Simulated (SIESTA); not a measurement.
Input and output of a self-consistent single point for WSi2 (I4mm, 3 atoms in the cell) (SIESTA).

Method: GGA PBE, numerical atomic orbitals DZP, PseudoDojo PBE standard norm-conserving potentials (rewritten from UPF to PSML) run with SIESTA 5.4.2.

```xyz
3
Lattice="-1.6002 1.6002 3.9033 1.6002 -1.6002 3.9033 1.6002 1.6002 -3.9033" Properties=species:S:1:pos:R:3 pbc="T T T"
Si     0.0000     0.0000     5.2413
Si     0.0000     0.0000     2.6152
W      0.0000     0.0000     0.0000
```

Reference input (self-consistent single point, DFT, GGA PBE, numerical atomic orbitals DZP, PseudoDojo PBE standard norm-conserving potentials (rewritten from UPF to PSML)): XC.functional = GGA; XC.authors = PBE; potentials = PseudoDojo PBE standard; PAO.BasisSize = DZP; PAO.EnergyShift = 0.01 Ry; MeshCutoff = 300 Ry; kgrid.MonkhorstPack = 7 7 7; OccupationFunction = MP; OccupationMPOrder = 0; ElectronicTemperature = 100 meV; MaxSCFIterations = 150; SCF.Mixer.Method = Pulay. This run's input differs from it in these lines:

```diff
@@ -29,8 +29,7 @@
 %block kgrid.MonkhorstPack
-    7   0   0  0.0
-    0   7   0  0.0
-    0   0   7  0.0
+   12   0   0  0.0
+    0  12   0  0.0
+    0   0  12  0.0
 %endblock kgrid.MonkhorstPack
-OccupationFunction           MP
-OccupationMPOrder            0
+OccupationFunction           FD
 ElectronicTemperature        100.0 meV
```

Output, abridged:

```
        iscf     Eharris(eV)        E_KS(eV)     FreeEng(eV)     dDmax    Ef(eV) dHmax(eV)
   scf:    1    -2268.216726    -2290.681904    -2290.706590  1.766895 -3.103960 10.835957
   scf:    2    -2295.468745    -2294.108130    -2294.117762  0.212053 -3.712985  1.960956
   scf:    3    -2294.215026    -2294.173509    -2294.182852  0.037070 -3.817166  0.706336
   scf:    4    -2294.209328    -2294.193955    -2294.203506  0.063762 -3.871656  0.200113
   scf:    5    -2294.195511    -2294.195086    -2294.204749  0.021491 -3.904709  0.092925
   scf:    6    -2294.195056    -2294.195266    -2294.204971  0.002515 -3.893949  0.040092
   scf:    7    -2294.195350    -2294.195316    -2294.205014  0.000531 -3.896417  0.013130
   scf:    8    -2294.195326    -2294.195322    -2294.205019  0.000234 -3.897769  0.001806
   scf:    9    -2294.195324    -2294.195323    -2294.205019  0.000046 -3.897923  0.000138
SCF Convergence by DM+H criterion
max |DM_out - DM_in|         :     0.0000460532
max |H_out - H_in|      (eV) :     0.0001377918
SCF cycle converged after 9 iterations

Using DM_out to compute the final energy and forces

siesta: E_KS(eV) =            -2294.1953

siesta: E_KS - E_eggbox =     -2294.1953

siesta: Atomic forces (eV/Ang):
     1    0.000761    0.000761   -0.556215
     2   -0.000655   -0.000655    0.161076
     3   -0.000001   -0.000001    0.396362
   Tot    0.000105    0.000105    0.001223
   Max    0.556215
   Res    0.233910    sqrt( Sum f_i^2 / 3N )
   Max    0.556215    constrained

Stress tensor Voigt[x,y,z,yz,xz,xy] (kbar):      -74.05      -74.05      -90.21        0.19        0.19        0.02
(Free)E + p*V (eV/cell)    -2292.2228
Target enthalpy (eV/cell)    -2294.2050

   [... lines left out ...]
siesta: FreeEng =     -2294.205019
   [... lines left out ...]
siesta:    -0.046221    0.000011    0.000116
siesta:     0.000011   -0.046221    0.000116
siesta:     0.000116    0.000116   -0.056302

siesta: Cell volume =         39.978575 Ang**3

siesta: Pressure (static):
siesta:                Solid            Molecule  Units
siesta:           0.00054001          0.00076679  Ry/Bohr**3
siesta:           0.04958144          0.07040315  eV/Ang**3
siesta:          79.43821881        112.79828398  kBar
```

The run converged in 9 iterations. Against the reference run the free energy drops by 1.2 meV/atom, the pressure stays near 7.94 GPa while the zz stress (positive for compression) goes from 8.62 to 9.02 GPa and the largest force goes from 0.600 to 0.556 eV/Å.

The starting cell has typed, rounded lattice constants, without a prior relaxation at this level. Its lattice was rescaled by up to half a per cent. One atom was moved a little off its site on purpose. Spin polarisation is off. Values carry the incompleteness of an atom-centred basis. With a pressure of about 8 GPa the cell is away from its equilibrium volume at this level.

Cost on one core of a shared machine: roughly 90 s.
